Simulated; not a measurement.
End structure of the (100) surface of rock-salt TiC, B on half the C sites of the top plane, c(2x2) (bottom of the slab: a bare face, its two planes held):

```yaml
crystal:
  lattice:
    - [3.06391, 3.06391, 0.00000]
    - [-3.06391, 3.06391, 0.00000]
    - [0.00000, 0.00000, 27.00000]
  atoms:
    - { symbol: C, position: [0.00000, 0.00000, 0.29895] }
    - { symbol: C, position: [0.50000, 0.50000, 0.29895] }
    - { symbol: Ti, position: [0.50000, 0.00000, 0.29895] }
    - { symbol: Ti, position: [0.00000, 0.50000, 0.29895] }
    - { symbol: C, position: [0.50000, 0.00000, 0.37919] }
    - { symbol: C, position: [0.00000, 0.50000, 0.37919] }
    - { symbol: Ti, position: [0.00000, 0.00000, 0.37919] }
    - { symbol: Ti, position: [0.50000, 0.50000, 0.37919] }
    - { symbol: C, position: [0.00000, 0.00000, 0.45886] }
    - { symbol: C, position: [0.50000, 0.50000, 0.45886] }
    - { symbol: Ti, position: [0.50000, 0.00000, 0.45944] }
    - { symbol: Ti, position: [0.00000, 0.50000, 0.45948] }
    - { symbol: C, position: [0.50000, 0.00000, 0.53983] }
    - { symbol: C, position: [0.00000, 0.50000, 0.53982] }
    - { symbol: Ti, position: [0.00000, 0.00000, 0.53930] }
    - { symbol: Ti, position: [0.50000, 0.50000, 0.53930] }
    - { symbol: C, position: [0.00000, 0.00000, 0.61984] }
    - { symbol: C, position: [0.50000, 0.50000, 0.61984] }
    - { symbol: Ti, position: [0.50000, 0.00000, 0.61794] }
    - { symbol: Ti, position: [0.00000, 0.50000, 0.61944] }
    - { symbol: B, position: [0.50000, 0.00000, 0.70538] }
    - { symbol: C, position: [0.00000, 0.50000, 0.70262] }
    - { symbol: Ti, position: [0.00000, 0.00000, 0.69783] }
    - { symbol: Ti, position: [0.50000, 0.50000, 0.69783] }
```

Slab: 24 atoms, 10.9 Å thick at the start with caps and adatoms (thin: gaps and levels are the slab's own); k 9x9x1, smearing 0.1 eV, dipole-corrected; 8 atoms held, the rest relaxed; held to the start's symmetry, so lower structures may exist; no spin, no spin-orbit, no U. It is one candidate, not shown to be the stable structure of the face.

**Question.** Predict the work function of the top face from PBE.

**Answer.** 5.05 eV
